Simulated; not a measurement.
Base system: KNbO₃ in the cubic perovskite structure (space group Pm-3m, No. 221).

```
KNbO3
1.0
    3.98649     0.00000     0.00000
    0.00000     3.98649     0.00000
    0.00000     0.00000     3.98649
K Nb O
1 1 3
Cartesian
  0.00000   0.00000   0.00000
  1.99324   1.99324   1.99324
  0.00000   1.99324   1.99324
  1.99324   1.99324   0.00000
  1.99324   0.00000   1.99324
```

Method: DFT with PBEsol, PAW potentials and a 420 eV plane-wave cutoff, without spin-orbit coupling.

Carriers are added at fixed cell with a uniform background; the Fermi–Dirac width is that of 300 K.

One change was made to it. Results:

The gap between the host's bands grows by 0.66 eV, from 1.53 eV to 2.19 eV; the Fermi level relative to the doped band's edge (positive inside the band; to 0.05 eV) is +0.45 eV; the gap character remains indirect, R → Γ.

Question: Which change produced these results?
(A) holes 7.0×10^21 cm⁻³
(B) electrons 7.0×10^21 cm⁻³
(C) holes 5.0×10^21 cm⁻³
(D) holes 2.0×10^22 cm⁻³

Answer: D, holes 2.0×10^22 cm⁻³. For comparison, the Fermi level from band edge in the other runs: electrons 7.0×10^21 cm⁻³ gives +0.80 eV; holes 7.0×10^21 cm⁻³ gives +0.20 eV; holes 5.0×10^21 cm⁻³ gives +0.15 eV.

Carriers are added with a uniform compensating background; total energy and stress of such cells depend on the potential's zero and are not compared; many-body gap narrowing is missing at this level. No phonon test of stability was made. Many cubic perovskites are stable only at high temperature; tilts and polar distortions were not tested. This is not the structure that KNbO3 has at room temperature and ambient pressure.
